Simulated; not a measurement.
## Au: point defects

Take an 8-atom supercell of Au in the fcc (Cu type) structure (space group Fm-3m, No. 225; a = 4.157 Å) at its relaxed geometry as the base.

One neutral defect a cell, atoms relaxed at fixed cell.

The values are results of PBE, spin-orbit coupling left out, earlier PAW set, not measurements.

```json
[
 {"change": "perfect supercell", "largest displacement of a host atom from its site in the perfect cell": "–", "pressure": "0.0 GPa"},
 {"change": "Au vacancy, symmetric start", "largest displacement of a host atom from its site in the perfect cell": "0.00 Å", "pressure": "-5.3 GPa"},
 {"change": "Li interstitial (started 1.77 Å from the nearest host atom)", "largest displacement of a host atom from its site in the perfect cell": "0.11 Å", "pressure": "15.2 GPa"},
 {"change": "Rh on a Au site, symmetric start", "largest displacement of a host atom from its site in the perfect cell": "0.00 Å", "pressure": "-4.0 GPa"},
 {"change": "H interstitial (started 2.08 Å from the nearest host atom)", "largest displacement of a host atom from its site in the perfect cell": "[?]", "pressure": "[?]"},
 {"change": "W on a Au site, symmetric start", "largest displacement of a host atom from its site in the perfect cell": "0.00 Å", "pressure": "-2.3 GPa"}
]
```

### Question
Complete the table.

### Answer

- H interstitial (started 2.08 Å from the nearest host atom), largest displacement of a host atom from its site in the perfect cell: 0.07 Å
- H interstitial (started 2.08 Å from the nearest host atom), pressure: 5.0 GPa

In so small a cell the defect repeats every few ångströms: this is an ordered compound, not a dilute defect. Defects with a symmetric start kept the site's symmetry and may sit on a saddle. In this small cell that symmetry holds every host atom in place, so their 0.00 Å doesn't show that the neighbours of a dilute defect stay put; the others started slightly shaken. The final runs are not spin-polarised.
